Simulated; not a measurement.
**AlAs under load (space group Imm2): band-edge transport data**

Here is the system:

```
CELL_PARAMETERS angstrom
     -0.01352     2.82433     2.85009
      2.82433    -0.01352     2.85009
      2.81081     2.81081     0.00000
ATOMIC_POSITIONS crystal
  Al 0.00072 0.00072 0.99928
  As 0.74928 0.74928 0.75072
```

Calculation: PBEsol with spin-orbit coupling, rigid bands (plane waves, PAW). Condition of this run: uniaxial stress along [110] of 1 GPa (compression positive) (the target of the relaxation). How the cell was made: cell and atoms relaxed with PBEsol, then loaded as said.

```yaml
band_gap: 1.19 eV
electron conductivity mass (300 K, dilute): 0.37 (x), 0.37 (y), 0.27 (z) mₑ
hole conductivity mass (300 K, dilute): 0.46 (x), 0.46 (y), 0.62 (z) mₑ
effective density of states N_c (300 K): 1.3e19 cm⁻³
effective density of states N_v (300 K): 1.1e19 cm⁻³
density_of_states_mass_electrons: 0.64 mₑ
density_of_states_mass_holes: 0.59 mₑ
Seebeck coefficient, n-type 1e19 cm⁻³, 300 K: -254 μV/K
best n-type power factor at 300 K for τ = 10 fs (best axis; densities from 1e16 to 1e21 cm⁻³ tried, whether or not they can be reached): 7.9 μW/(cm·K²) at 1e20 cm⁻³
Seebeck coefficient, p-type 1e19 cm⁻³, 300 K: 284 μV/K
```

The masses along x, y and z come from the diagonal of the conductivity tensor alone. Under this load x and y aren't principal axes: for holes the xy element is over half of xx, so they are much lighter along [110] than along [1-10], which the equal x and y values hide.

Rigid bands; masses and Seebeck coefficients take one relaxation time τ for all states and one kind of carrier; polarons and phonon drag are left out.
